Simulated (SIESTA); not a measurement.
# Convergence series on MgZn₄O₅ (P3m1, 20 atoms in the cell)

```yaml
crystal:
  lattice:
    - [3.27322, 0.00000, 0.00000]
    - [-1.63661, 2.83469, 0.00000]
    - [0.00000, 0.00000, 26.10783]
  atoms:
    - { symbol: Mg, position: [0.33333, 0.66667, 0.27635] }
    - { symbol: Mg, position: [0.33333, 0.66667, 0.07759] }
    - { symbol: Zn, position: [0.00000, 0.00000, 0.97693] }
    - { symbol: Zn, position: [0.00000, 0.00000, 0.77630] }
    - { symbol: Zn, position: [0.00000, 0.00000, 0.57564] }
    - { symbol: Zn, position: [0.00000, 0.00000, 0.37486] }
    - { symbol: Zn, position: [0.00000, 0.00000, 0.17574] }
    - { symbol: Zn, position: [0.33333, 0.66667, 0.87671] }
    - { symbol: Zn, position: [0.33333, 0.66667, 0.67598] }
    - { symbol: Zn, position: [0.33333, 0.66667, 0.47530] }
    - { symbol: O, position: [0.00000, 0.00000, 0.90042] }
    - { symbol: O, position: [0.00000, 0.00000, 0.69969] }
    - { symbol: O, position: [0.00000, 0.00000, 0.49901] }
    - { symbol: O, position: [0.00000, 0.00000, 0.29840] }
    - { symbol: O, position: [0.00000, 0.00000, 0.09952] }
    - { symbol: O, position: [0.33333, 0.66667, 0.80005] }
    - { symbol: O, position: [0.33333, 0.66667, 0.59935] }
    - { symbol: O, position: [0.33333, 0.66667, 0.39865] }
    - { symbol: O, position: [0.33333, 0.66667, 0.20009] }
    - { symbol: O, position: [0.33333, 0.66667, 0.00129] }
```

Computed with GGA PBEsol, numerical atomic orbitals DZP, PseudoDojo PBEsol standard norm-conserving potentials (rewritten from UPF to PSML) in SIESTA.

The starting cell comes from a database of computed structures (which also holds hypothetical and non-ambient phases and stackings), without a prior relaxation at this level. Its lattice was rescaled by a random factor within 2.5 % of one. Values carry the incompleteness of an atom-centred basis. In the base run, with a pressure of about -3 GPa the cell is away from its equilibrium volume at this level.

Held fixed: XC.functional = GGA; XC.authors = PBEsol; potentials = PseudoDojo PBEsol standard; PAO.BasisSize = DZP; PAO.EnergyShift = 0.005 Ry; kgrid.MonkhorstPack = 8 8 1; OccupationFunction = FD; ElectronicTemperature = 10 meV; MaxSCFIterations = 150; SCF.Mixer.Method = Pulay; SCF.Mixer.Weight = 0.1; SCF.Mixer.History = 6; SCF.DM.Tolerance = 1.0E-05.

ΔF is the free energy per atom less that of the last row (600 Ry).

The series runs over MeshCutoff = 210 Ry; 240 Ry; 270 Ry; 300 Ry; 345 Ry; 390 Ry; 450 Ry; 525 Ry; 600 Ry.

Q: From which setting on does the pressure stay within 0.05 GPa of the last one?

A: From MeshCutoff = 390 Ry on; the one before it is off by 0.061 GPa. The value it settles on is -3.59 GPa at this level of theory and with the other settings as held.

```tsv
MeshCutoff	ΔF (meV/atom)	pressure (GPa)	largest force (eV/Å)	gap on the mesh (eV)
210 Ry	-6.7	-3.46	0.164	1.187
240 Ry	-6.4	-3.47	0.164	1.187
270 Ry	-5.7	-3.49	0.165	1.187
300 Ry	-5.3	-3.48	0.167	1.187
345 Ry	-3.6	-3.53	0.163	1.187
390 Ry	-1.81	-3.55	0.164	1.187
450 Ry	-0.72	-3.58	0.162	1.187
525 Ry	-0.72	-3.58	0.162	1.187
600 Ry	0.00	-3.59	0.163	1.188
```

The gap is read on the k-point mesh of the run and can differ from the gap over the whole zone at this level.

Left out of this page: 3 runs of the series unsound by tests on forces, stress, charge or solver warnings.
